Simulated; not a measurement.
Start of a relaxation of (AlN)6/(GaN)2 wurtzite (0001) superlattice on GaN:

```yaml
crystal:
  lattice:
    - [3.21814, 0.00000, 0.00000]
    - [-1.60907, 2.78699, 0.00000]
    - [0.00000, 0.00000, 20.01101]
  atoms:
    - { symbol: Al, position: [0.33333, 0.66667, 0.00000] }
    - { symbol: N, position: [0.33333, 0.66667, 0.09249] }
    - { symbol: Al, position: [0.66667, 0.33333, 0.12299] }
    - { symbol: N, position: [0.66667, 0.33333, 0.21548] }
    - { symbol: Al, position: [0.33333, 0.66667, 0.24599] }
    - { symbol: N, position: [0.33333, 0.66667, 0.33848] }
    - { symbol: Al, position: [0.66667, 0.33333, 0.36898] }
    - { symbol: N, position: [0.66667, 0.33333, 0.46147] }
    - { symbol: Al, position: [0.33333, 0.66667, 0.49197] }
    - { symbol: N, position: [0.33333, 0.66667, 0.58446] }
    - { symbol: Al, position: [0.66667, 0.33333, 0.61497] }
    - { symbol: N, position: [0.66667, 0.33333, 0.70746] }
    - { symbol: Ga, position: [0.33333, 0.66667, 0.73995] }
    - { symbol: N, position: [0.33333, 0.66667, 0.83848] }
    - { symbol: Ga, position: [0.66667, 0.33333, 0.87097] }
    - { symbol: N, position: [0.66667, 0.33333, 0.96950] }
```

Computed with PBE (plane waves to 420 eV, PAW). Spin–orbit coupling is left out. Its k-point mesh 9×9×2, Fermi–Dirac width 0.01 eV.

Held fixed: cell quantities a, b, angles; free forces relaxed under 0.02 eV/Å.

Question: What does it relax into, and how much energy is released?

Answer: The energy falls by 0.168 eV, and the end has space group P3m1, which the start had and the run cannot lower.

```yaml
crystal:
  lattice:
    - [3.21814, 0.00000, 0.00000]
    - [-1.60907, 2.78699, 0.00000]
    - [0.00000, 0.00000, 20.07802]
  atoms:
    - { symbol: Al, position: [0.33333, 0.66667, 0.99789] }
    - { symbol: N, position: [0.33333, 0.66667, 0.09334] }
    - { symbol: Al, position: [0.66667, 0.33333, 0.12108] }
    - { symbol: N, position: [0.66667, 0.33333, 0.21645] }
    - { symbol: Al, position: [0.33333, 0.66667, 0.24420] }
    - { symbol: N, position: [0.33333, 0.66667, 0.33957] }
    - { symbol: Al, position: [0.66667, 0.33333, 0.36733] }
    - { symbol: N, position: [0.66667, 0.33333, 0.46270] }
    - { symbol: Al, position: [0.33333, 0.66667, 0.49045] }
    - { symbol: N, position: [0.33333, 0.66667, 0.58582] }
    - { symbol: Al, position: [0.66667, 0.33333, 0.61348] }
    - { symbol: N, position: [0.66667, 0.33333, 0.70904] }
    - { symbol: Ga, position: [0.33333, 0.66667, 0.74066] }
    - { symbol: N, position: [0.33333, 0.66667, 0.83987] }
    - { symbol: Ga, position: [0.66667, 0.33333, 0.87115] }
    - { symbol: N, position: [0.66667, 0.33333, 0.97060] }
```
